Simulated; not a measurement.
# Cost against accuracy: basis.ecutwfc for a (100) slab of TiAl3 (cut from a parent of space group no. 139; 16 atoms in the cell)

Cell: a = 3.7274 Å, b = 8.3490 Å, c = 19.7333 Å, α = 90.00°, β = 90.00°, γ = 90.00°.

Method of the run: revPBE, PAW files made with PBE (plane waves).

Base settings: basis.ecutwfc = 420 eV; kpoints.mp_grid.grid = 6 3 1; hamiltonian.xc = revpbe; hamiltonian.pseudopotentials = {kind: paw} (the program's default PAW files); scf.occupations.method = cold; scf.occupations.width = 0.1 eV.

Misses are taken against the tightest run, 840 eV, which need not be fully converged itself. The energy is the free energy per atom.

The count of work is k-points × plane waves × bands × iterations; it is no time, and leaves out set-up, grids and terms that scale otherwise. Core times come from one kind of shared machine and are given to one figure; runs under 30 s give none.

The starting cell comes from a database of computed structures (which also holds hypothetical and non-ambient phases and stackings), without a prior relaxation at this level. The slab is cut from that crystal, and its faces are unrelaxed. Its lattice was rescaled in the plane by a random factor within 2.5 % of one. Spin polarisation is off.

The runs (basis.ecutwfc): 170 eV | 210 eV | 250 eV | 295 eV | 335 eV | 380 eV | 420 eV | 485 eV | 545 eV | 630 eV | 735 eV | 840 eV.

Problem. Which is the coarsest setting among those run that, with all tighter ones, holds the energy within 5 meV/atom of the reference, and what does it save?

Solution. 380 eV, off by 2.2 meV/atom; it needs 0.30 of the reference's count of work.

Problem. Which is the coarsest setting among those run that, with all tighter ones, holds the energy within 2 meV/atom of the reference, and what does it save?

Solution. 420 eV, off by 1.1 meV/atom; it needs 0.35 of the reference's count of work and about 0.4 of the reference's time.

Problem. What does the step from 170 eV to 335 eV buy?

Solution. It takes the miss in the energy from 2400 to 7.1 meV/atom, for 2.4 times the count of work.

| basis.ecutwfc | energy less reference (meV/atom) | largest difference in the force on any atom (eV/Å) | count of work / reference | core time / reference (rough) |
|---|---|---|---|---|
| 170 eV | 2416.49 | 0.560 | 0.11 | – |
| 210 eV | 703.72 | 0.157 | 0.14 | – |
| 250 eV | 174.88 | 0.099 | 0.16 | – |
| 295 eV | 29.55 | 0.014 | 0.21 | – |
| 335 eV | 7.14 | 0.003 | 0.25 | – |
| 380 eV | 2.17 | 0.001 | 0.30 | – |
| 420 eV | 1.07 | 0.001 | 0.35 | 0.4 |
| 485 eV | 0.39 | 0.001 | 0.44 | 0.4 |
| 545 eV | 0.19 | 0.000 | 0.52 | 0.5 |
| 630 eV | 0.11 | 0.000 | 0.65 | 0.7 |
| 735 eV | 0.04 | 0.000 | 0.82 | 0.8 |
| 840 eV | 0.00 | 0.000 | 1.0 | 1 |

Keys are those of the program.
